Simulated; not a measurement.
Formation energies of neutral defects against the elements (graphite for carbon, diatomic gases, S8), in zinc-blende BP (eV), each at one geometry relaxed with PBE and evaluated with PBE, r2SCAN. Set-up: 64-site cell; 2×2×2 shifted k-points; charged states image-corrected; no spin–orbit coupling; no Hubbard U; finite-size errors of tenths of an eV; neutral Ge on the B site is a shallow donor whose extra electron sits in the host's conduction band, with no band-filling correction, so its energy depends on cell and k-mesh; flagged in the runs: for some of the defects a doubtful potential alignment, a strain field that reaches the edge of the cell.

| defect | x: PBE (eV) | y: r2SCAN (eV) |
|---|---|---|
| O on the P site | 1.22 | 1.25 |
| Sb on the P site | 2.65 | 2.60 |
| Mn on the B site | 2.79 | 3.10 |
| Ge on the B site | 3.34 | 3.44 |
| Bi on the P site | 4.10 | 4.08 |
| Al on the B site | 2.06 | ? |

Q: Fit a straight line to the 5 complete rows and predict the last.

A: Means: x = 2.820, y = 2.894; Sxx = 4.499, Sxy = 4.476. Slope 4.476 / 4.499 = 1.00, intercept 2.894 − 1.00 × 2.820 = 0.07 eV; the rows scatter by 0.17 eV about the line, and R² = 0.98. Prediction: 0.07 + 1.00 × 2.06 = 2.13 eV. The calculation gave 1.96 eV, 0.17 eV below the line, about as much as the rows scatter.
